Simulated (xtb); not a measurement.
xtb 6.7.1, GFN2-xTB: Cd(OH)(hfac) ([OH][Cd]1[O]C(=CC(=[O]->1)C(F)(F)F)C(F)(F)F), 17 atoms. The geometry is a generated start, not checked to be a minimum at this level.

```json
{
  "run_flags": "--grad",
  "method": "GFN2-xTB",
  "--acc": "1 (default)",
  "--etemp (K)": "300 (default)",
  "basis_functions": "62",
  "valence_electrons": "84"
}
```

```xyz
17

Cd    -0.4166     2.4641     0.6380
O     -1.8232     3.7128     0.4266
H     -1.6042     4.4388    -0.1667
F     -1.3452    -1.7146     2.8415
C     -0.1528    -1.6127     2.2543
F      0.1502    -2.8149     1.7556
F      0.7456    -1.3454     3.2096
C     -0.1492    -0.4745     1.1972
C      0.2612    -0.8027    -0.0947
C      0.3497     0.1447    -1.1157
C      0.8442    -0.4073    -2.4803
F      0.8919     0.5459    -3.4039
F      2.0757    -0.9285    -2.3711
F      0.0507    -1.3831    -2.9377
O      0.1026     1.3691    -1.0911
O     -0.5080     0.6319     1.6559
H      0.5274    -1.8235    -0.3175
```

Charge 0 and multiplicity 1 are set for this test and not shown to be the ground state.

One run each on 1 thread. Values of broydamp tried: 0.02, 0.05, 0.1, 0.2, 0.4 (default), 0.6, 0.8, 1.

**Question.** How does the count of SCC iterations change with broydamp, and where is it least?

**Answer.** Fewest SCC iterations, within one of each other: 0.2 with 13, 0.4 (default) with 13, 0.6 with 12. The count rises to 19 at 0.02. All converge to one solution.

```tsv
broydamp	SCC iterations	end
0.02	19	same solution
0.05	18	same solution
0.1	16	same solution
0.2	13	same solution
0.4 (default)	13	same solution
0.6	12	same solution
0.8	19	same solution
1	19	same solution
```
